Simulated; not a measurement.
LaAlO3 under load (space group Cmmm: the cubic perovskite without octahedral tilts, strained; at room temperature the real crystal is tilted and rhombohedral), PBEsol with spin-orbit coupling, rigid bands run with an electronic-structure code. Condition of this run: uniaxial stress along [110] of -2 GPa (compression positive) (the target of the relaxation). Band gap 3.38 eV, N_c = 1.12e19 cm⁻³ and N_v = 2.65e20 cm⁻³ at 300 K, conductivity masses along y (a = (3.78, 0.01, 0.00) Å; b = (0.01, 3.78, 0.00) Å; c = (0.00, 0.00, 3.76) Å) of 0.531 mₑ (electrons) and 1.86 mₑ (holes). Take k_BT = 0.02585 eV.

Q: A film of it is 3 nm thick, with its normal along y. Estimate the confinement energies in an infinite well.

A: ħ²π²/(2m t²) = 0.376 eV·nm²/(m/mₑ × t²) gives 78.7 meV for electrons and 22.5 meV for holes, so the gap would widen to about 3.48 eV. Finite barriers and nonparabolic bands lower this, and with several valleys or bands the heaviest mass along the normal sets the lowest level, not this average.

Q: What thermal injection velocity √(2k_BT/πm) limits a ballistic channel along y?

A: 7.38e6 cm/s for electrons and 3.94e6 cm/s for holes, a ratio of √(m_h/m_e) = 1.87, for dilute carriers.

Q: Find the intrinsic carrier density and the intrinsic Fermi level.

A: n_i = √(N_c N_v) exp(−E_g/2k_BT) = 5.45e19 × exp(−65.37) = 2.2e-9 cm⁻³. The level lies (k_BT/2) ln(N_v/N_c) = 41 meV from mid-gap (positive towards the conduction band). Each 0.1 eV added to the gap lowers n_i by a factor of 6.9.

Rigid bands with the computed gap, which PBEsol puts too low, so the real intrinsic density is far smaller; masses take one relaxation time for all states.
